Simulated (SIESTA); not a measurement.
## Several settings converged on the (110) slab of Nb (cut from a parent of space group no. 229; 4 atoms in the cell)

```
Nb
1.0
    2.87217     0.00000     0.00000
   -3.82956     2.70791     0.00000
    0.00000     0.00000    21.03530
Nb
4
Cartesian
  0.00000   0.00000   7.00000
  0.95739   1.35396   9.34510
 -0.95739   2.70791  11.69020
  0.95739   1.35396  14.03530
```

Base method: SIESTA with GGA PBE, numerical atomic orbitals DZP, PseudoDojo PBE standard norm-conserving potentials (rewritten from UPF to PSML).

Base settings: XC.functional = GGA; XC.authors = PBE; potentials = PseudoDojo PBE standard; PAO.BasisSize = DZP; PAO.EnergyShift = 0.005 Ry; MeshCutoff = 300 Ry; kgrid.MonkhorstPack = 9 9 1; OccupationFunction = FD; ElectronicTemperature = 100 meV; MaxSCFIterations = 150.

Core times come from one kind of shared machine, to one figure; runs under 30 s give none.

**The vacuum**

The k-mesh stays at the base's, so the ladder's end is converged at best in this setting alone.

Only quantities that move along the ladder and can be compared are tabulated; forces are left out, as grid noise moves with the cell.

```tsv
vacuum between outermost atoms (Å)	free energy less the last step's (meV/atom)	core time / last (rough)
3.0	-493.29	0.6
5.0	-64.43	0.6
14.0	0.00	0.8
30.0	0.00	1
```

Smallest vacuum between outermost atoms (Å) that holds the free energy within 5 meV/atom of the last step, with all finer ones: 14.0; the step before is off by 64 meV/atom.

**The cutoff of the real-space grid**

The k-mesh stays at the base's, so the ladder's end is converged at best in this setting alone.

Only quantities that move along the ladder and can be compared are tabulated.

| MeshCutoff | free energy less the last step's (meV/atom) | core time / last (rough) |
|---|---|---|
| 150 Ry (193 Ry used) | -2.01 | 0.4 |
| 210 Ry (302 Ry used) | -0.49 | 0.3 |
| 300 Ry (302 Ry used) | -0.47 | 0.3 |
| 600 Ry (778 Ry used) | 0.00 | 1 |

Coarsest MeshCutoff that holds the free energy within 1 meV/atom of the last step, with all finer ones: 210 Ry (302 Ry used), at about 0.3 of the last step's time; the step before is off by 2.0 meV/atom.

On the base run: the starting cell has typed, rounded lattice constants, without a prior relaxation at this level. The slab is cut from that crystal, and its faces are unrelaxed. Its lattice was rescaled by up to half a per cent. Spin polarisation is off. Values carry the incompleteness of an atom-centred basis.
